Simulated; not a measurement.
A 64-atom cell of Li on the Ca site in rock-salt CaO, charge −1, off equilibrium (a step of a relaxation). Level of theory: PBE, PAW (plane waves to 420 eV). 2×2×2 shifted k-points, no spin polarisation. The relaxation began from host sites, with small random moves.

```
64
Lattice="9.662 0.000 0.000 0.000 9.662 0.000 0.000 0.000 9.662" Properties=species:S:1:pos:R:3 pbc="T T T"
Li     0.045    -0.010     0.096
Ca     0.036     2.379     2.319
Ca     2.315     0.042     2.331
Ca     2.333     2.319     0.025
O     -0.032     0.016     2.553
O     -0.002     2.515    -0.039
O      2.479    -0.029    -0.048
O      2.474     2.477     2.435
Ca    -0.006     0.000     4.886
Ca     0.029     2.317     7.264
Ca     2.381     0.012     7.280
Ca     2.405     2.396     4.818
O      0.041    -0.034     7.202
O     -0.014     2.432     4.801
O      2.427    -0.005     4.803
O      2.459     2.414     7.217
Ca     0.019     4.855     0.025
Ca    -0.002     7.314     2.309
Ca     2.403     4.845     2.412
Ca     2.301     7.268    -0.002
O     -0.002     4.860     2.440
O     -0.030     7.174    -0.065
O      2.450     4.813     0.004
O      2.446     7.277     2.418
Ca     0.008     4.833     4.834
Ca    -0.010     7.278     7.271
Ca     2.405     4.810     7.274
Ca     2.419     7.256     4.829
O     -0.006     4.786     7.244
O      0.010     7.226     4.767
O      2.425     4.836     4.841
O      2.396     7.222     7.219
Ca     4.808     0.024     0.010
Ca     4.855     2.383     2.404
Ca     7.288    -0.021     2.335
Ca     7.316     2.355     0.025
O      4.802    -0.022     2.417
O      4.867     2.429     0.002
O      7.145    -0.014    -0.018
O      7.279     2.418     2.460
Ca     4.837    -0.002     4.823
Ca     4.843     2.414     7.267
Ca     7.353     0.008     7.292
Ca     7.237     2.387     4.857
O      4.877     0.011     7.244
O      4.828     2.419     4.845
O      7.239     0.002     4.814
O      7.271     2.472     7.279
Ca     4.840     4.815     0.008
Ca     4.862     7.248     2.420
Ca     7.248     4.831     2.392
Ca     7.276     7.312     0.053
O      4.828     4.824     2.425
O      4.772     7.245     0.002
O      7.251     4.814    -0.016
O      7.242     7.223     2.479
Ca     4.834     4.829     4.829
Ca     4.793     7.273     7.253
Ca     7.247     4.870     7.248
Ca     7.261     7.275     4.868
O      4.832     4.846     7.241
O      4.832     7.235     4.840
O      7.247     4.833     4.832
O      7.196     7.257     7.292
```

Which atoms (counted from 1) feel the largest forces, and how much energy is released by the end of this relaxation?


```csv
atom,Fx,Fy,Fz,size (eV/Å)
Ca3,0.70,-0.55,0.70,1.13
Ca2,-0.51,0.33,0.87,1.06
O5,0.24,-0.01,-1.01,1.04
Ca18,0.01,-0.35,0.97,1.03
Ca4,0.58,0.72,-0.42,1.02
Ca20,0.95,-0.06,-0.12,0.96
```
Relaxation lowers the energy by 0.73 eV.
